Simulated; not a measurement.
A computed series for ZnGeP2: response to strain

The parent structure is ZnGeP2 in the chalcopyrite structure (space group I-42d, No. 122; a = 5.500 Å, c = 10.844 Å). Axes: x, y, z lie along a, b, c of the conventional cell.

Strains are applied to the cell and any free atomic positions relax.

Calculations: PBE/PAW, no spin-orbit coupling.

Notes on the quantities. band gap: an upper bound: an edge found on the path is not a true extremum; the base alone; pressure: mean of the normal stresses, compression positive; energy relative to the base: free energy F.

```
change                          volume per atom  band gap   pressure  energy relative to the base
------------------------------  ---------------  --------  ---------  ---------------------------
base                                   20.50 Å³   1.14 eV   0.00 GPa                   0 meV/atom
isotropic strain −0.84 %               19.99 Å³   1.20 eV        [?]                +3.1 meV/atom
uniaxial strain ε_xx = −4.66 %         19.55 Å³   0.88 eV   3.91 GPa                 +17 meV/atom
uniaxial strain ε_xx = +2.02 %         20.92 Å³   1.02 eV  -1.42 GPa                +3.1 meV/atom
uniaxial strain ε_zz = +4.69 %         21.46 Å³   0.79 eV  -3.09 GPa                 +16 meV/atom
tensor shear ε_yz = −1.33 %            20.50 Å³   0.95 eV   0.03 GPa                +2.8 meV/atom
```

Q: What belongs in the blanks?

A: 
- isotropic strain −0.84 %, pressure: 2.00 GPa

Gaps are Kohn–Sham eigenvalue differences; semilocal functionals usually give less than the measured gap. No phonon test of stability was made.
